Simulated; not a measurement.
Consider the energy of one form of HgS over another. The value is E(A) − E(B), in meV per atom.

A: HgS (P3₂21), 6 atoms in the cell, k-point mesh 12×12×4 on the run's own vectors.
```cif
data_Hg3S3
_chemical_formula_sum 'Hg3 S3'
_space_group_name_H-M_alt 'P3221'
_space_group_IT_number 154
_space_group_name_Hall 'P 32 2"'
_cell_length_a 4.16416
_cell_length_b 4.16416
_cell_length_c 9.51710
_cell_angle_alpha 90.000
_cell_angle_beta 90.000
_cell_angle_gamma 120.000
loop_
_atom_site_label
_atom_site_type_symbol
_atom_site_symmetry_multiplicity
_atom_site_Wyckoff_symbol
_atom_site_fract_x
_atom_site_fract_y
_atom_site_fract_z
_atom_site_occupancy
Hg1 Hg 3 a 0.71512 0.71512 0.00000 1
S1 S 3 b 0.49749 0.49749 0.50000 1
```

B: HgS (zinc blende, F-43m), 2 atoms in the cell, k-point mesh 10×10×10 on the run's own vectors.
```cif
data_HgS
_chemical_formula_sum 'Hg1 S1'
_space_group_name_H-M_alt 'P 1'
_space_group_IT_number 1
_cell_length_a 4.18108
_cell_length_b 4.18108
_cell_length_c 4.18108
_cell_angle_alpha 60.000
_cell_angle_beta 60.000
_cell_angle_gamma 60.000
loop_
_space_group_symop_operation_xyz
  'x, y, z'
loop_
_atom_site_label
_atom_site_type_symbol
_atom_site_fract_x
_atom_site_fract_y
_atom_site_fract_z
_atom_site_occupancy
Hg1 Hg 0.00000 0.00000 0.00000 1
S1 S 0.25000 0.25000 0.25000 1
```

Computed with an electronic-structure code (plane waves, PAW), its PAW set soft_1, cutoff 420 eV. The structures are at rest with PBE+D3(BJ); other levels are single points on them. HSE06 runs on coarser k-point meshes, mended by the PBE difference between the two meshes. Neutral cells; Fermi-Dirac smearing of at most 0.05 eV in the solids, energies taken to zero width. The lattices are those relaxed with PBE+D3(BJ), so at other levels the solids can be strained, which adds to the spread. A dispersion term (D3(BJ), or D4 for r2SCAN) was computed beside these levels and is taken off wherever the name lacks it. No zero-point or thermal terms. No structure search was made; lower ones may exist. The runs are scalar-relativistic, without spin-orbit coupling.

Task: Estimate the value that PBE returns for this input.

Result: 11 meV/atom for A less B, so HgS (zinc blende, F-43m) (B) lies lower.

Task: List the value at the remaining levels and say how far they part.

Result: 
| Level | value (meV/atom) | less PBE |
|---|---|---|
| HSE06 | 21 | 10 |

The levels shown span 10 meV/atom, from PBE (11) to HSE06 (21).

The program is an electronic-structure code.
